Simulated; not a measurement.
Start from KCl in the rock salt structure (space group Fm-3m, No. 225).

```xyz
2
Lattice="0.0000 3.1906 3.1906 3.1906 0.0000 3.1906 3.1906 3.1906 0.0000" Properties=species:S:1:pos:R:3 pbc="T T T"
Cl     0.0000     0.0000     0.0000
K      3.1906     3.1906     3.1906
```

Cartesian axes are those of the cell as printed.

Level of theory: PBE/PAW, spin-orbit coupling left out.

Strains are applied to the cell and any free atomic positions relax; under biaxial strain the out-of-plane vector relaxes too.

One change was made to it. Results:

| quantity | base | after |
|---|---|---|
| gap character | direct at Γ | direct at Γ |
| pressure | 0.00 GPa | 3.47 GPa |
| energy relative to the base (free energy F) | 0 meV/atom | +42 meV/atom |

### Question
Name the change that was made.
A) isotropic strain −4.84 %
B) isotropic strain −5.54 %
C) biaxial strain −2.44 %, plane normal [001], relaxed out of plane
D) strain tensor (xx, yy, zz, yz, xz, xy) = (−0.38, −1.14, +1.42, +0.08, +0.10, −0.18) %
E) isotropic strain +4.20 %

### Answer
A, isotropic strain −4.84 %. For comparison, the energy relative to the base in the other runs: strain tensor (xx, yy, zz, yz, xz, xy) = (−0.38, −1.14, +1.42, +0.08, +0.10, −0.18) % gives +1.0 meV/atom; biaxial strain −2.44 %, plane normal [001], relaxed out of plane gives +5.5 meV/atom; isotropic strain +4.20 % gives +22 meV/atom; isotropic strain −5.54 % gives +57 meV/atom.

No phonon test of stability was made. k-point labels follow each cell's own Brillouin zone.
